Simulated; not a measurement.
Computed paths: interstitial H in hcp Zn, neutral cell

Consider interstitial H in hcp Zn, neutral cell. Calculation: PBE, PAW (plane waves to 420 eV).

Settings: 36 host sites, the relaxed PBE lattice, a 2×2×2 k-point mesh shifted by half a step along c, smearing 0.10 eV, spin-restricted, no image-charge correction. No zero-point or tunnelling terms. Sites that were not tried may lie lower.

Barriers: single points on a 4×4×3 k-point mesh shifted by half a step along c at the bands' geometries.

| Route | Start site over the lowest site run (eV) | Hop (Å) | Forward barrier (eV) | Backward barrier (eV) | Neighbours at the start | Neighbours at the saddle | Saddle order | Forward, on the band's own sampling (eV) |
|---|---|---|---|---|---|---|---|---|
| a concerted move, in which H travels most | 0.00 | 1.40 | 0.12 | 0.12 | 3 Zn at 1.84, Zn at 1.99 Å | 3 Zn at 1.69 Å | not checked, on a symmetry element | 0.08 |

Paths come from CI-NEB runs.  A band can be held on a symmetry element, so unchecked saddle points there may be too high.

The whole set of runs took roughly 2.5 core-hours.
